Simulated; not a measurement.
Consider the following.

End structure of the (0001) surface of MgB2 in its 1x1 cell (cut with top plane Mg, bottom plane Mg), outermost plane spacing 1.76 Å in the ideal cut (one of several cuts of this face), with 1 Mg a cell over the bulk's ratio:

```xyz
10
Lattice="3.0764 0.0000 0.0000 -1.5382 2.6642 0.0000 0.0000 0.0000 27.0000" Properties=species:S:1:pos:R:3 pbc="T T T"
Mg     0.0000     0.0000     8.2736
B      0.0000     1.7762     9.9713
B      1.5382     0.8881     9.9713
Mg     0.0000     0.0000    11.7498
B      0.0000     1.7762    13.5000
B      1.5382     0.8881    13.5000
Mg     0.0000     0.0000    15.2502
B      0.0000     1.7762    17.0287
B      1.5382     0.8881    17.0287
Mg     0.0000     0.0000    18.7264
```

Model: 10-atom slab, B6Mg4, 10.6 Å thick at the start, 14x14x1 mesh, Fermi-Dirac 0.1 eV, dipole correction, all atoms relaxed; held to the start's symmetry, so lower structures may exist; no spin, no spin-orbit, no U.

### Question
Estimate the work function of the top face that PBE returns for this input.

### Answer
4.21 eV
